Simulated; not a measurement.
Start from Al$_{2}$Pt (space group Fm-3m, No. 225; a = 5.8967 Å; relaxed with 0.1 eV smearing).

Structures relaxed with plane-wave PAW DFT at the PBEsol level (unnamed code 420 eV), no SOC.

Base:

Simulated powder pattern, Cu Kα1, λ = 1.54056 Å (kinematic, ideal powder, no thermal factors, no anomalous dispersion; the 8 strongest lines at most, above 2 %, up to 2θ = 90°):

| 2θ (°) | I/Imax (%) | hkl |
|---|---|---|
| 26.15 | 100 | (111) |
| 30.29 | 27 | (200) |
| 43.37 | 65 | (220) |
| 51.35 | 49 | (311) |
| 63.00 | 11 | (400) |
| 69.42 | 20 | (331) |
| 79.58 | 22 | (422) |
| 85.49 | 16 | (511) |

One thing is altered: every lattice vector is shortened by 1.50 %; the atoms relax in the strained cell.

### Question
How do the reflections move or split?

### Answer

Simulated powder pattern, Cu Kα1, λ = 1.54056 Å (kinematic, ideal powder, no thermal factors, no anomalous dispersion; the 8 strongest lines at most, above 2 %, up to 2θ = 90°):

| 2θ (°) | I/Imax (%) | hkl |
|---|---|---|
| 26.56 | 100 | (111) |
| 30.76 | 27 | (200) |
| 44.06 | 64 | (220) |
| 52.19 | 49 | (311) |
| 64.07 | 11 | (400) |
| 70.63 | 20 | (331) |
| 81.04 | 22 | (422) |
| 87.12 | 16 | (511) |

The indices refer to the base's conventional cell; one index is shown for lines that coincide.

Stability against distortions was not tested. All final runs are without spin polarisation.
